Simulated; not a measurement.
**Response to strain in CdSe**

Take CdSe in the zinc blende structure (space group F-43m, No. 216; a = 6.133 Å) as the base. Axes: x, y, z lie along the cube axes.

Strains are applied to the cell and any free atomic positions relax; under biaxial strain the out-of-plane vector relaxes too.

Method: r2SCAN, PAW, 500 eV (without spin-orbit coupling).

Notes on the quantities. energy relative to the base: free energy F; pressure: mean of the normal stresses, compression positive.

| case | out-of-plane strain | electron mass | energy relative to the base | pressure |
|---|---|---|---|---|
| base | – | 0.093 mₑ (at Γ) | 0 meV/atom | 0.01 GPa |
| biaxial strain −2.50 %, plane normal [111], relaxed out of plane | (withheld) | 0.091 mₑ out of plane, 0.097 mₑ in plane (at Γ) | +9.8 meV/atom | 1.47 GPa |
| biaxial strain −2.08 %, plane normal [111], relaxed out of plane | +1.89 % | – | (withheld) | 1.22 GPa |
| biaxial strain −1.67 %, plane normal [111], relaxed out of plane | +1.52 % | 0.095 mₑ (at Γ) | +4.4 meV/atom | 0.97 GPa |
| biaxial strain −1.25 %, plane normal [111], relaxed out of plane | +1.14 % | 0.094 mₑ (at Γ) | +2.4 meV/atom | 0.73 GPa |
| biaxial strain −0.83 %, plane normal [111], relaxed out of plane | +0.76 % | 0.094 mₑ (at Γ) | +1.1 meV/atom | 0.48 GPa |
| biaxial strain −0.42 %, plane normal [111], relaxed out of plane | +0.39 % | 0.094 mₑ (at Γ) | +0.3 meV/atom | 0.24 GPa |

Q: Fill in the withheld entries from the trend.

A: 
- biaxial strain −2.50 %, plane normal [111], relaxed out of plane, out-of-plane strain: +2.27 %
- biaxial strain −2.08 %, plane normal [111], relaxed out of plane, energy relative to the base: +6.8 meV/atom

The levels and masses belong to the bands next to the band gap. Masses are band curvatures over ±0.01 Å⁻¹ around the edge. Stability against distortions was not tested.
